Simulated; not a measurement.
This concerns the energy of the free Al(111) sheet (cell A) over Al (fcc, Fm-3m). Reaction: 2 Al (fcc) → cell A. A negative value means that the right-hand side lies lower. The value is per atom of the right-hand side.

Cell A: a sheet of composition Al2 laid out as a (111) plane of Al (fcc, Fm-3m), 2 atoms, hexagonal cell of 2.86 Å (7.1 Å²), symmetry P-3m1, 2.4 Å thick under 16 Å of vacuum, in-plane vectors held at the crystal's; planes from bottom to top: Al × 2; all atoms within 0.5 Å of the crystal's sites, so no reconstruction; a model cell; spin state with PBE: run without spin, k-point mesh 18×18×1.
```
CELL_PARAMETERS angstrom
      2.85750     0.00000     0.00000
      1.42875     2.47466     0.00000
      0.00000     0.00000    18.33314
ATOMIC_POSITIONS crystal
  Al 0.66667 0.66667 0.43457
  Al 0.00000 0.00000 0.56543
```

Reference: Al (fcc, Fm-3m), 1 atom in the cell, a perfect crystal on lattice vectors that match the other cells', k-point mesh 18×18×20 on the run's own vectors.

All numbers come from an electronic-structure code, plane waves with PAW, the program's default PAW set, cutoff 420 eV, 500 eV for r2SCAN. The structures are at rest with PBE, within the held lattices; other levels are single points on them. Neutral cells; Fermi-Dirac smearing of at most 0.10 eV in the solids, energies taken to zero width. The lattices are those relaxed with PBE or held as stated, so at other levels the solids can be strained, which adds to the spread. A dispersion term (D3(BJ), or D4 for r2SCAN) was computed beside these levels and is taken off wherever the name lacks it. Nuclei at rest; no vibrational terms. Cell A has symmetry P-3m1 and got no random move, so less symmetric positions, which may lie lower, weren't tried.

Task: What value does PBE give?

Result: 356 meV/atom, for 2 Al (fcc) → cell A.

Task: What do the other levels give, and how wide is the spread?

Result: 
```
Functional  value (meV/atom)  less PBE
----------  ----------------  --------
r2SCAN                   406        50
```

The levels span 50 meV/atom, from PBE (356) to r2SCAN (406).
